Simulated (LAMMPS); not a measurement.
Size effects in liquid CoAl (equal numbers of Co and Al atoms) at 2090 K and zero pressure.

Level of theory: classical MD, pair style eam/alloy, file CoAl.eam.alloy, run in LAMMPS.

```csv
atoms,volume,"first peak of g(r), Al-Co",D(Al),D(Co),viscosity,rough cost (core-seconds per simulated ps)
54,14.96 ± 0.01 Å³/atom,"2.44 Å, height 3.1",(6.9 ± 0.7) × 10^-5 cm²/s,(1.2 ± 0.2) × 10^-4 cm²/s,1.56 ± 0.09 mPa s,0.05
250,15.059 ± 0.007 Å³/atom,"2.47 Å, height 2.8",(1.16 ± 0.06) × 10^-4 cm²/s,(1.13 ± 0.04) × 10^-4 cm²/s,1.58 ± 0.06 mPa s,0.23
4394,15.056 ± 0.003 Å³/atom,"2.43 Å, height 2.8",(1.18 ± 0.02) × 10^-4 cm²/s,(1.13 ± 0.03) × 10^-4 cm²/s,-,3
16000,15.055 ± 0.002 Å³/atom,"2.44 Å, height 2.8",(1.111 ± 0.006) × 10^-4 cm²/s,(1.145 ± 0.010) × 10^-4 cm²/s,-,20
```

Periodic images are expected to slow diffusion in small cells, by a term that falls as 1/L. These rows don't show that trend cleanly: D(Al) is low at 54 atoms, but D(Co) is the same at all sizes within its errors. Costs are rough.

Errors of D are the spread over four groups of atoms in one short run; a floor of about 5 %, a picked value, is safer.

Errors shown are sampling errors alone.
